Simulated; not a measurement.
KNbO3: pressure series

Consider KNbO3 in the cubic perovskite structure (space group Pm-3m, No. 221).

```
CELL_PARAMETERS angstrom
      4.02640     0.00000     0.00000
      0.00000     4.02640     0.00000
      0.00000     0.00000     4.02640
ATOMIC_POSITIONS crystal
  K  0.00000 0.00000 0.00000
  Nb 0.50000 0.50000 0.50000
  O  0.00000 0.50000 0.50000
  O  0.50000 0.50000 0.00000
  O  0.50000 0.00000 0.50000
```

Cell and atoms are relaxed at each pressure.

Calculations: plane-wave PAW DFT at the PBE level (unnamed code 420 eV), no SOC.

Notes on the quantities. enthalpy: H = E + PV relative to the base's energy.

```tsv
change	band gap	smallest direct gap	density	enthalpy
base	1.53 eV	2.18 eV	4.58 g/cm³	–
pressure −2 GPa	1.51 eV	2.16 eV	4.53 g/cm³	-0.16 eV/atom
pressure −1 GPa	1.52 eV	2.17 eV	4.55 g/cm³	-0.08 eV/atom
pressure 0.9 GPa	1.54 eV	2.19 eV	4.60 g/cm³	+0.07 eV/atom
pressure 2.1 GPa	1.55 eV	2.21 eV	4.63 g/cm³	+0.17 eV/atom
pressure 4.5 GPa	1.58 eV	2.23 eV	4.69 g/cm³	+0.36 eV/atom
pressure 9 GPa	1.62 eV	2.27 eV	4.80 g/cm³	+0.72 eV/atom
pressure 15 GPa	1.68 eV	2.31 eV	4.92 g/cm³	+1.18 eV/atom
pressure 22.5 GPa	1.73 eV	2.34 eV	5.07 g/cm³	+1.74 eV/atom
pressure 30 GPa	1.78 eV	2.37 eV	5.21 g/cm³	+2.28 eV/atom
```

Load acts through the strain it causes; cell and atoms are relaxed under it. Stability against distortions was not tested. Competing high-pressure phases were not computed. Many cubic perovskites are stable only at high temperature; tilts and polar distortions were not tested. This is not the structure that KNbO3 has at room temperature and ambient pressure.
